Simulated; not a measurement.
Fault energy along a straight shift: bcc Nb, (110) plane

A periodic column of 6 atoms of bcc Nb, 14.0 Å high, is shifted on one (110) plane along ½⟨111⟩ by a part s of the full lattice translation (2.87 Å), the usual slip system of bcc metals. Atoms relax along the normal alone. The height of the cell is held, which stores elastic energy in the column and can raise γ by a tenth or more near the midpoint. γ counts from the perfect crystal, is rounded to 10 mJ/m² and is symmetric about s = 0.5. Two Fourier terms, γ = A·sin²(πs) + B·sin²(2πs), make γ/x = (A + 4B) - 4B·x a line in x = sin²(πs), since sin²(2πs) = 4x(1 - x). Calculation: PBE (plane waves to 420 eV, PAW). All rows share a 15×15×3 k mesh and Fermi-Dirac smearing of 0.1 eV (energies taken to zero smearing), without spin polarisation or spin-orbit coupling. Tilting the cell moves the k points along the normal.

| s | x | γ/x (J/m²) | γ (mJ/m²) |
|---|---|---|---|
| 0.10 | 0.095 | 1.05 | 100 |
| 0.16 | 0.232 | 0.91 | 210 |
| 0.22 | 0.406 | 0.86 | 350 |
| 0.28 | 0.594 | 0.79 | 470 |
| 0.34 | 0.768 | 0.74 | 570 |
| 0.50 | 1.000 | ? | ? |

Task: Using a straight line, estimate the missing γ/x at x = 1.000 from the other rows, showing the fit.

Result: With u = x - 0.42, the rows have u = -0.32500, -0.18800, -0.01400, 0.17400, 0.34800. Means: u -0.0010000, γ/x 0.870. About the means, the sum of products is -0.12504 and the sum of squares of u is 0.29254; the slope is their ratio. Least squares gives γ/x = 0.870 - 0.427·u. Residuals (row less fit): 0.041, -0.040, -0.016, -0.006, 0.019; standard error 0.036 (degrees of freedom: 3). The slope is -4B, so B = 0.11 J/m². At the withheld row, u = 0.58000, so γ/x = 0.870 - 0.427 × 0.58000 = 0.622 J/m². The calculation gives 0.69 J/m², 0.068 J/m² above the prediction (18.9 % of the range of γ/x in the table). The row lies outside the fitted rows, so this is an extrapolation.

A run at s = 0.41 isn't shown. The withheld row is the midpoint of the path, where γ/x = γ = A; a path off this straight line can cost less. Only series are tabulated that rise all the way to the midpoint and whose fitted rows scatter about the line by under 15 % of the table's range (standard error). Where residuals curve, a third Fourier term may be missing.

Each row is one calculation, so residuals can be the form's limits or numerical noise.
